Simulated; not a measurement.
**Hypothetical rock salt YSi, pressure series**

Base system: YSi in the rock salt structure (space group Fm-3m, No. 225; a = 5.7435 Å; a hypothetical phase, not in the database extracts checked).

Cell and atoms are relaxed at each pressure.

The values are results of PBEsol, no spin-orbit coupling, earlier PAW set, not measurements.

Notes on the quantities. enthalpy: H = E + PV relative to the base's energy.

```json
[
 {"case": "base", "density": "4.10 g/cm³", "enthalpy": "–"},
 {"case": "pressure −2 GPa", "density": "3.98 g/cm³", "enthalpy": "-0.30 eV/atom"},
 {"case": "pressure −1 GPa", "density": "4.04 g/cm³", "enthalpy": "-0.15 eV/atom"},
 {"case": "pressure 0.9 GPa", "density": "4.15 g/cm³", "enthalpy": "+0.13 eV/atom"},
 {"case": "pressure 2.1 GPa", "density": "4.22 g/cm³", "enthalpy": "+0.31 eV/atom"},
 {"case": "pressure 4.5 GPa", "density": "4.34 g/cm³", "enthalpy": "+0.65 eV/atom"},
 {"case": "pressure 9 GPa", "density": "4.55 g/cm³", "enthalpy": "+1.26 eV/atom"},
 {"case": "pressure 15 GPa", "density": "4.80 g/cm³", "enthalpy": "+2.04 eV/atom"},
 {"case": "pressure 22.5 GPa", "density": "5.07 g/cm³", "enthalpy": "+2.96 eV/atom"},
 {"case": "pressure 30 GPa", "density": "5.32 g/cm³", "enthalpy": "+3.83 eV/atom"}
]
```

Load acts through the strain it causes; cell and atoms are relaxed under it. No phonon test of stability was made. No other phases were tried under pressure. All final runs are without spin polarisation. An odd electron count without spin: YSi. YSi has a high density of states at the Fermi level and may be magnetic at this level.
